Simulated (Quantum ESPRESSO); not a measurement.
Output of a Quantum ESPRESSO run (abridged):

```
     Message from routine setup:
     using ibrav=0 with symmetry is DISCOURAGED, use correct ibrav instead
     G-vector sticks info
     --------------------
     sticks:   dense  smooth     PW     G-vecs:    dense   smooth      PW
     Sum        4157    4157   1137               126377   126377   18279

     bravais-lattice index     =            0
     lattice parameter (alat)  =      13.1877  a.u.
     unit-cell volume          =    1440.4778 (a.u.)^3
     number of atoms/cell      =            6
     number of atomic types    =            2
     number of electrons       =        56.00
     number of Kohn-Sham states=           32
     kinetic-energy cutoff     =      75.0000  Ry
     charge density cutoff     =     300.0000  Ry
     scf convergence threshold =      1.0E-11
     mixing beta               =       0.7000
     number of iterations used =            8  plain     mixing
     Exchange-correlation= PBESOL
                           (   1   4  10   8   0   0   0)

     crystal axes: (cart. coord. in units of alat)
               a(1) = (   1.000000   0.000000   0.000000 )
               a(2) = (   0.000000   1.000000   0.000000 )
               a(3) = (   0.000000   0.000000   0.628059 )

     reciprocal axes: (cart. coord. in units 2 pi/alat)
               b(1) = (  1.000000  0.000000  0.000000 )
               b(2) = (  0.000000  1.000000  0.000000 )
               b(3) = (  0.000000  0.000000  1.592207 )

     ./Sn.upf
     Pseudo is Norm-conserving + core correction, Zval = 14.0
     Using radial grid of 1630 points,  8 beta functions with:

     ./Br.upf
     Pseudo is Norm-conserving + core correction, Zval =  7.0
     Using radial grid of 1098 points,  6 beta functions with:

     atomic species   valence    mass     pseudopotential
     Sn               14.00   118.71000     Sn( 1.00)
     Br                7.00    79.90400     Br( 1.00)

     16 Sym. Ops., with inversion, found ( 8 have fractional translation)

   Cartesian axes

     site n.     atom                  positions (alat units)
         1        Sn     tau(   1) = (   0.0000000   0.0000000   0.0000000  )
         2        Sn     tau(   2) = (   0.5000000   0.5000000   0.3140296  )
         3        Br     tau(   3) = (   0.2986600   0.2986600   0.0000000  )
         4        Br     tau(   4) = (   0.7013400   0.7013400   0.0000000  )
         5        Br     tau(   5) = (   0.2013400   0.7986600   0.3140296  )
         6        Br     tau(   6) = (   0.7986600   0.2013400   0.3140296  )

     number of k points=     9
                       cart. coord. in units 2pi/alat
        k(    1) = (   0.0000000   0.0000000   0.0000000), wk =   0.0555556
        k(    2) = (   0.0000000   0.0000000   0.3980516), wk =   0.1111111
        k(    3) = (   0.0000000   0.0000000  -0.7961033), wk =   0.0555556
   [... 6 lines left out ...]

     Dense  grid:   126377 G-vectors     FFT dimensions: (  80,  80,  48)

     Initial potential from superposition of free atoms

     starting charge      55.9971, renormalised to      56.0000

     Self-consistent Calculation

     iteration #  1     ecut=    75.00 Ry     beta= 0.70
     Davidson diagonalization with overlap
     ethr =  1.00E-02,  avg # of iterations =  2.2

     Threshold (ethr) on eigenvalues was too large:
     Diagonalizing with lowered threshold

     Davidson diagonalization with overlap
     ethr =  2.80E-04,  avg # of iterations =  4.0

     total energy              =    -440.63148398 Ry
     estimated scf accuracy    <       0.13976933 Ry

     iteration #  2     ecut=    75.00 Ry     beta= 0.70
     Davidson diagonalization with overlap
     ethr =  2.50E-04,  avg # of iterations =  2.9

     total energy              =    -440.67258642 Ry
     estimated scf accuracy    <       0.05332952 Ry

     iteration #  3     ecut=    75.00 Ry     beta= 0.70
     Davidson diagonalization with overlap
     ethr =  9.52E-05,  avg # of iterations =  2.0

     total energy              =    -440.68378207 Ry
     estimated scf accuracy    <       0.00044862 Ry

   [... 6 blocks of this kind left out ...]

     iteration # 10     ecut=    75.00 Ry     beta= 0.70
     Davidson diagonalization with overlap
     ethr =  3.16E-13,  avg # of iterations =  2.0

     total energy              =    -440.68393667 Ry
     estimated scf accuracy    <          1.2E-11 Ry

     iteration # 11     ecut=    75.00 Ry     beta= 0.70
     Davidson diagonalization with overlap
     ethr =  1.00E-13,  avg # of iterations =  2.0

     End of self-consistent calculation

          k = 0.0000 0.0000 0.0000 ( 15823 PWs)   bands (ev):

   -17.6363 -17.6231 -17.6140 -17.6140 -17.6130 -17.6126 -17.6111 -17.6102
   -17.6013 -17.6013 -11.3101 -10.8738 -10.8738 -10.7289  -4.0778  -1.7045
    -0.2727  -0.2727   0.2228   0.6157   1.0331   1.1943   1.3744   1.3744
     1.8392   1.8392   2.2177   3.4888   5.1734   5.1734   6.0678   7.7508

          k = 0.0000 0.0000 0.3981 ( 15811 PWs)   bands (ev):

   -17.6314 -17.6223 -17.6212 -17.6212 -17.6108 -17.6102 -17.6083 -17.6078
   -17.6026 -17.6026 -11.1815 -10.8146 -10.8146 -10.7594  -3.9401  -2.3875
    -0.2143  -0.0668  -0.0668   0.2374   0.5341   0.5341   0.8512   1.7340
     1.7340   1.9999   2.1214   3.6321   6.1572   6.3008   6.3008   7.8048

   [... 7 blocks of this kind left out ...]

     highest occupied, lowest unoccupied level (ev):     3.6321    5.1734

!    total energy              =    -440.68393667 Ry
     estimated scf accuracy    <          3.2E-13 Ry

     The total energy is the sum of the following terms:
     one-electron contribution =    -194.73797565 Ry
     hartree contribution      =     121.26914445 Ry
     xc contribution           =    -128.34037868 Ry
     ewald contribution        =    -238.87472678 Ry

     convergence has been achieved in  11 iterations

     Forces acting on atoms (cartesian axes, Ry/au):

     atom    1 type  1   force =     0.00000000    0.00000000    0.00000000
     atom    2 type  1   force =     0.00000000    0.00000000    0.00000000
     atom    3 type  2   force =    -0.00025541   -0.00025541    0.00000000
     atom    4 type  2   force =     0.00025541    0.00025541    0.00000000
     atom    5 type  2   force =     0.00025541   -0.00025541    0.00000000
     atom    6 type  2   force =    -0.00025541    0.00025541    0.00000000

     Total force =     0.000722     Total SCF correction =     0.000000

          total   stress  (Ry/bohr**3)                   (kbar)     P=       -1.05
  -0.00000528   0.00000000   0.00000000           -0.78        0.00        0.00
   0.00000000  -0.00000528   0.00000000            0.00       -0.78        0.00
   0.00000000   0.00000000  -0.00001085            0.00        0.00       -1.60

   JOB DONE.
```

Question: Write an input that gives this output.

Answer: Other spellings and defaults could give the same log, and not every line can be read from it. The input that was run (DFT, PBEsol, plane waves, PseudoDojo standard norm-conserving (PBESOL) pseudopotentials):

```fortran
&CONTROL
    calculation = 'scf',
    prefix = 'SnBr2',
    outdir = './out',
    pseudo_dir = './',
    tprnfor = .true.,
    tstress = .true.,
/
&SYSTEM
    ibrav = 0,
    nat = 6,
    ntyp = 2,
    ecutwfc = 75,
    occupations = 'fixed',
    nbnd = 32,
/
&ELECTRONS
    conv_thr = 1.0e-11,
/
ATOMIC_SPECIES
Sn   118.7100  Sn.upf
Br    79.9040  Br.upf
CELL_PARAMETERS {bohr}
  13.1876880867     0.0000000000     0.0000000000
   0.0000000000    13.1876880867     0.0000000000
   0.0000000000     0.0000000000     8.2826488172
ATOMIC_POSITIONS {angstrom}
Sn    0.0000000000    0.0000000000    0.0000000000
Sn    3.4893120000    3.4893120000    2.1914945000
Br    2.0842358438    2.0842358438    0.0000000000
Br    4.8943881562    4.8943881562    0.0000000000
Br    1.4050761562    5.5735478438    2.1914945000
Br    5.5735478438    1.4050761562    2.1914945000
K_POINTS {automatic}
3 3 4  0 0 0
```

The starting cell comes from a database of computed structures (which also holds hypothetical and non-ambient phases and stackings), without a prior relaxation at this level. Its lattice was rescaled by a random factor within 2.5 % of one. Another mesh or the band path of this cell gives a smaller gap, so this value is not converged in the mesh.
